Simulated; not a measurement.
The reference is TlBiS$_{2}$ (space group R-3m, No. 166; a = 4.157 Å, c = 22.334 Å (hexagonal axes)).

Structures relaxed with PBE (plane waves to 420 eV, PAW, no spin-orbit coupling).

Base:

Simulated powder pattern, Co Kα, λ = 1.79026 Å (kinematic, ideal powder, no thermal factors, no anomalous dispersion; the 10 strongest lines at most, above 2 %, up to 2θ = 90°):

```tsv
2θ (°)	I/Imax (%)	hkl
27.83	30	(006)
30.29	71	(012)
34.42	100	(104)
47.87	39	(018)
51.02	34	(110)
56.28	16	(1 0 10)
59.11	26	(116)
63.00	19	(024)
80.42	18	(1 1 12)
85.23	17	(214)
```

After one change:

Simulated powder pattern, Co Kα, λ = 1.79026 Å (kinematic, ideal powder, no thermal factors, no anomalous dispersion; the 10 strongest lines at most, above 2 %, up to 2θ = 90°):

| 2θ (°) | I/Imax (%) |
|---|---|
| 28.88 | 37 |
| 35.58 | 68 |
| 39.48 | 100 |
| 52.70 | 44 |
| 59.83 | 10 |
| 61.21 | 16 |
| 61.22 | 29 |
| 69.08 | 23 |
| 75.33 | 16 |
| 84.99 | 12 |

Task: Which of these changes matches the shifts?
A. pressure 22.5 GPa
B. pressure −1 GPa
C. pressure 4.5 GPa
D. pressure 30 GPa

Result: D, pressure 30 GPa. Its volume per atom is 19.21 Å³ against 27.86 Å³, and its space group is R-3m (No. 166).

A case with no gap was solved on a k-mesh chosen for an insulator, which is coarse for it. Load acts through the strain it causes; cell and atoms are relaxed under it. No phonon test of stability was made. Competing high-pressure phases were not computed. All final runs are without spin polarisation.

The program is a code for electronic structure.
